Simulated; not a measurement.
Base system: TlI in the CsCl type structure (space group Pm-3m, No. 221; a = 4.245 Å; a model cell). Axes: x, y, z lie along the cube axes.

Level of theory: r2SCAN (plane waves to 500 eV, PAW, no spin-orbit coupling).

Base values:

- Valley order = R along ⟨111⟩ 2.08 eV; X along ⟨100⟩ 2.39 eV

One thing is altered: uniaxial strain ε_zz = −4.00 %, all other strain components held at zero, atoms relaxed at fixed cell.

Estimate the effect on the valley order.

The valley order (the lowest conduction-band minima on the path, energy above the VBM, named in the base's zone) changes from R along ⟨111⟩ 2.08 eV; X along ⟨100⟩ 2.39 eV to R along [111] 1.81 eV; X along [001] 2.17 eV; X along [010] 2.43 eV.

What does the calculation give for the energy relative to the base after the change?

The energy goes up by 7.6 meV/atom.

Predict the new stress.

The stress (xx, yy, zz, yz, xz, xy; compression positive) amounts to (0.53, 0.53, 1.66, 0.00, 0.00, 0.00) GPa.

With I and Tl present, leaving out spin-orbit coupling can change the band edges. The levels and masses belong to the bands next to the band gap. Whether these cells are dynamically stable was not tested.

The program is an electronic-structure code.
